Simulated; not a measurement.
```
CELL_PARAMETERS angstrom
      4.22725     0.00000     0.00000
      0.00000     4.22725     0.00000
      0.00000     0.00000    33.53194
ATOMIC_POSITIONS crystal
  Ba 0.00000 0.00000 0.01034
  O  0.50000 0.50000 0.00466
  Zr 0.50000 0.50000 0.06955
  O  0.50000 0.00000 0.06693
  O  0.00000 0.50000 0.06693
  Ba 0.00000 0.00000 0.13507
  O  0.50000 0.50000 0.13102
  Zr 0.50000 0.50000 0.19649
  O  0.50000 0.00000 0.19344
  O  0.00000 0.50000 0.19344
  Ba 0.00000 0.00000 0.26132
  O  0.50000 0.50000 0.25759
  Zr 0.50000 0.50000 0.32309
  O  0.50000 0.00000 0.32003
  O  0.00000 0.50000 0.32003
  Ba 0.00000 0.00000 0.38826
  O  0.50000 0.50000 0.38411
  Zr 0.50000 0.50000 0.44979
  O  0.50000 0.00000 0.44765
  O  0.00000 0.50000 0.44765
  La 0.00000 0.00000 0.52129
  O  0.50000 0.50000 0.50920
  Sc 0.50000 0.50000 0.57269
  O  0.50000 0.00000 0.56390
  O  0.00000 0.50000 0.56390
  La 0.00000 0.00000 0.64681
  O  0.50000 0.50000 0.63224
  Sc 0.50000 0.50000 0.69602
  O  0.50000 0.00000 0.68828
  O  0.00000 0.50000 0.68828
  La 0.00000 0.00000 0.77070
  O  0.50000 0.50000 0.75584
  Sc 0.50000 0.50000 0.81976
  O  0.50000 0.00000 0.81211
  O  0.00000 0.50000 0.81211
  La 0.00000 0.00000 0.89383
  O  0.50000 0.50000 0.87952
  Sc 0.50000 0.50000 0.94355
  O  0.50000 0.00000 0.93527
  O  0.00000 0.50000 0.93527
```

Computed with PBE (plane waves to 420 eV, PAW). Spin–orbit coupling is left out. Its k-point mesh 9×9×1, Fermi–Dirac width 0.05 eV.

Task: This cell holds two materials in layers. Name them, and give its main results.

Result: A (001) superlattice of 4 unit cells of BaZrO3 and 4 of LaScO3 (both in the cubic perovskite type), in-plane lattice that of BaZrO3; the cell holds Ba4O24Zr4La4Sc4 (LaScO3 held in this type, which need not be the stable form; untilted, as the cell's symmetry holds it, where a distortion can lie lower; ending in P4mm with a mean c/a of 0.99, so no longer cubic).
* **strain of bulk LaScO3 held on this lattice, in plane and along the normal**: +3.84 %, then -1.64 %
* **band offsets**: not given, since the middle of a layer isn't like its bulk (the averaged potential bends, or planes rumple or pair)
